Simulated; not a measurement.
## A computed series for Pd: response to strain

The parent structure is Pd in the fcc (Cu type) structure (space group Fm-3m, No. 225; a = 3.9455 Å; relaxed with 0.1 eV smearing). Axes: x, y, z lie along the cube axes.

Strains are applied to the cell and any free atomic positions relax; under biaxial strain the out-of-plane vector relaxes too.

Level of theory: PBE, scalar-relativistic without spin-orbit coupling.

Notes on the quantities. energy relative to the base: free energy F.

```tsv
biaxial strain, plane normal [111], relaxed out of plane (%)	energy relative to the base (meV/atom)
0	0.0
0.42	0.5
0.83	?
1.25	3.9
1.67	6.8
2.08	10.4
2.5	14.8
```

### Question
Fit ΔE = Aε² + Bε³ (ε in %) to the rows shown and predict the withheld row.

### Answer
Least squares on the printed values gives A = 2.60 and B = -0.093 meV/atom (largest residual 0.0 meV/atom); this predicts 1.7 meV/atom, and the run gives 1.8 meV/atom, in agreement.

Whether these cells are dynamically stable was not tested. All final runs are without spin polarisation. Pd lies near a magnetic instability that expansion can trigger; it was not tested.
